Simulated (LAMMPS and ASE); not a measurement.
Interatomic potentials scored against PBE on 5 thermal frames of a melt or glass made from Mo (bcc), 54 atoms, from DFT MD at 2610 K and 0 GPa (started from the melt; by its diffusion the run was liquid).

Reference: DFT, PBE, plane waves, the unnamed code's default PAW set, run with the unnamed code at one k-point, whose own sampling error enters the misses (most for metals); rms force 1.23 eV/Å, static pressure -3.0 GPa, which carries the basis error of a finite cutoff. Potentials ran in LAMMPS and ASE. The MPtrj networks were trained on PBE and PBE+U, and their training set holds relaxations of crystals, many of these compositions among them. Potentials trained on another functional, or fitted to measurement, also carry the gap between that and the reference.

- SevenNet-0: SevenNet-0, trained on MPtrj
- CHGNet r2SCAN: CHGNet transfer-learned on r2SCAN data
- MoS.rebomos: classical MD, LAMMPS pair style rebomos, file MoS.rebomos (outside the ground it was made for)
- fitted Lennard-Jones: Lennard-Jones 12-6 pair potential, with sigma and epsilon fitted to these very forces
- SNAP Mo_Zuo_JPCA2020.quadratic.snap: classical MD, LAMMPS pair style snap, file Mo_Zuo_JPCA2020.quadratic.snap
- CHGNet 0.3.0: CHGNet 0.3.0, trained on MPtrj (PBE and PBE+U)
- SevenNet-l3i5: SevenNet-l3i5, trained on MPtrj
- MEAM MoCoNiVFeAlCr_2nn.meam: classical MD, LAMMPS pair style meam, file MoCoNiVFeAlCr_2nn.meam
- SNAP Mo_Zuo_JPCA2020.snap: classical MD, LAMMPS pair style snap, file Mo_Zuo_JPCA2020.snap
- SNAP Mo_Chen_PRM2017.snap: classical MD, LAMMPS pair style snap, file Mo_Chen_PRM2017.snap
- MEAM library.meam-Mo: classical MD, LAMMPS pair style meam, file library.meam (library.meam-Mo)

```tsv
potential	force RMSE (eV/Å)	RMSE over rms force	force correlation	relative energy RMSE (meV/atom)	static pressure miss (GPa)
SevenNet-0	0.46	0.37	0.95	16	+2.1
CHGNet r2SCAN	0.55	0.45	0.94	18	-11.0
MoS.rebomos	1.8	1.46	?	48	-5.8
fitted Lennard-Jones	0.68	0.55	0.83	11	+7.1
SNAP Mo_Zuo_JPCA2020.quadratic.snap	0.56	0.46	0.93	8.5	?
CHGNet 0.3.0	0.36	0.29	0.96	14	-2.5
SevenNet-l3i5	0.46	0.37	0.94	11	-0.2
MEAM MoCoNiVFeAlCr_2nn.meam	3.2	2.63	0.88	60	?
SNAP Mo_Zuo_JPCA2020.snap	0.67	0.54	0.93	17	-4.9
SNAP Mo_Chen_PRM2017.snap	0.65	0.53	?	13	+1.7
MEAM library.meam-Mo	2.5	2.01	?	69	+4.5
```

Q: Some entries are withheld; supply them.

A: 
- SNAP Mo_Chen_PRM2017.snap, force correlation: 0.92
- SNAP Mo_Zuo_JPCA2020.quadratic.snap, static pressure miss (GPa): +5.7
- MEAM library.meam-Mo, force correlation: 0.56
- MEAM MoCoNiVFeAlCr_2nn.meam, static pressure miss (GPa): +9.6
- MoS.rebomos, force correlation: 0.87
